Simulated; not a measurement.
# KBr: response to strain

The reference is KBr in the rock salt structure (space group Fm-3m, No. 225).

```yaml
crystal:
  lattice:
    - [0.00000, 3.27453, 3.27453]
    - [3.27453, 0.00000, 3.27453]
    - [3.27453, 3.27453, 0.00000]
  atoms:
    - { symbol: K, position: [0.00000, 0.00000, 0.00000] }
    - { symbol: Br, position: [0.50000, 0.50000, 0.50000] }
```

Cartesian axes are those of the cell as printed.

Strains are applied to the cell and any free atomic positions relax; under biaxial strain the out-of-plane vector relaxes too.

Method: Kohn–Sham DFT with the PBEsol functional, run with PAW and 420 eV plane waves, without spin-orbit coupling.

Notes on the quantities. in-plane stress: mean in-plane stress (compression positive).

```tsv
variant	volume per atom	band gap	in-plane stress
base	35.11 Å³	4.34 eV	–
biaxial strain −2.08 %, plane normal [111], relaxed out of plane	34.43 Å³	4.34 eV	+0.5 GPa
biaxial strain −1.67 %, plane normal [111], relaxed out of plane	34.57 Å³	4.34 eV	+0.4 GPa
biaxial strain −1.25 %, plane normal [111], relaxed out of plane	34.71 Å³	4.34 eV	+0.3 GPa
biaxial strain −0.83 %, plane normal [111], relaxed out of plane	34.86 Å³	4.34 eV	+0.2 GPa
biaxial strain +0.42 %, plane normal [111], relaxed out of plane	35.26 Å³	4.32 eV	-0.1 GPa
biaxial strain +0.83 %, plane normal [111], relaxed out of plane	35.39 Å³	4.29 eV	-0.2 GPa
biaxial strain +1.25 %, plane normal [111], relaxed out of plane	35.51 Å³	4.27 eV	-0.2 GPa
biaxial strain +2.08 %, plane normal [111], relaxed out of plane	35.75 Å³	4.22 eV	-0.4 GPa
biaxial strain +2.50 %, plane normal [111], relaxed out of plane	35.87 Å³	4.20 eV	-0.5 GPa
```

Stability against distortions was not tested.
